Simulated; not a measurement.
Base system: Sr$_{2}$CrOsO$_{6}$ (space group R-3, No. 148; a = 5.481 Å, c = 13.324 Å (hexagonal axes); antiferromagnetic (moments cancel)).

Method: PBEsol, without spin-orbit coupling.

Base values:

| Item | Value |
|---|---|
| Shortest interatomic distance | 1.927 Å |
| Magnetic state | antiferromagnetic (moments cancel) |
| Largest site moment | 1.86 μB |
| c/a ratio | 2.431 |

The change: cell and atoms relaxed at a pressure of 5 GPa.

Task: What happens to the shortest interatomic distance, magnetic state, mean gap deformation potential ΔEg/Δln V, largest site moment and c/a ratio?

Result: The shortest interatomic distance shrinks by 0.0194 Å to 1.907 Å; the magnetic state is still antiferromagnetic (moments cancel); the mean gap deformation potential ΔEg/Δln V comes out as +1.5 eV; the largest site moment shrinks by 0.06 μB to 1.80 μB; the c/a ratio shrinks by 0.003, from 2.431 to 2.428.

The magnetic state is the one reached from the starting moments; the real material's order can differ, and small cells can't hold many antiferromagnetic ones. With Os present, leaving out spin-orbit coupling can change the band edges. Load acts through the strain it causes; cell and atoms are relaxed under it. Stability against distortions was not tested. No other phases were tried under pressure. Starting moments died away, wholly or in part, for the base; another magnetic solution may exist. No Hubbard U is applied. A gap here joins edges of opposite spin (a spin-flip gap).
